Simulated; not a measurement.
Take BaZrO3 in the cubic perovskite structure (space group Pm-3m, No. 221) as the base.

```yaml
crystal:
  lattice:
    - [4.18064, 0.00000, 0.00000]
    - [0.00000, 4.18064, 0.00000]
    - [0.00000, 0.00000, 4.18064]
  atoms:
    - { symbol: Ba, position: [0.00000, 0.00000, 0.00000] }
    - { symbol: Zr, position: [0.50000, 0.50000, 0.50000] }
    - { symbol: O, position: [0.50000, 0.00000, 0.50000] }
    - { symbol: O, position: [0.00000, 0.50000, 0.50000] }
    - { symbol: O, position: [0.50000, 0.50000, 0.00000] }
```

Cartesian axes are those of the cell as printed.

The values are results of PBEsol (PAW, spin-orbit coupling left out), not measurements.

The change: uniaxial strain ε_zz = +3.00 %, all other strain components held at zero, atoms relaxed at fixed cell.

Task: Predict the stress tensor and what it implies for the stiffness.

Result: Stress of the strained cell less that of the base (GPa, compression positive):
```
  -2.30    0.00    0.00
   0.00   -2.30    0.00
   0.00    0.00   -8.28
```

Then −Δσ_ii/ε with ε = 0.0300 gives secant stiffness values (nonlinear terms included at this strain): C33 ≈ 276 GPa, C13 ≈ 77 GPa and C23 ≈ 77 GPa.

As a check, the harmonic strain energy −½ V₀ Δσ:ε is 11 meV/atom; the computed energy rise is 12 meV/atom.

No phonon test of stability was made.
